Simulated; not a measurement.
Consider In3Co (space group P4_2/mnm, No. 136; a = 6.766 Å, c = 7.010 Å; non-magnetic). Axes: x, y, z lie along a, b, c of the conventional cell.

Method: DFT with PBEsol, PAW potentials and a 420 eV plane-wave cutoff, no spin-orbit coupling.

The change: an isotropic linear strain of +1.66 %, atoms relaxed at fixed cell.

Problem. Predict the stress tensor and what it implies for the stiffness.

Solution. Stress of the strained cell less that of the base (GPa, compression positive):
```
   -3.9     0.0     0.0
    0.0    -3.9     0.0
    0.0     0.0    -3.5
```

Then B = −ΔP/(ΔV/V₀) with ΔV/V₀ = 0.0506 gives secant stiffness values (nonlinear terms included at this strain): B (at held cell shape, above the free-shape value) ≈ 75 GPa.

As a check, the harmonic strain energy −½ V₀ Δσ:ε is 12 meV/atom; the computed energy rise is 13 meV/atom.

Whether these cells are dynamically stable was not tested. Starting moments died away, wholly or in part, for the base; another magnetic solution may exist. The final runs are not spin-polarised.
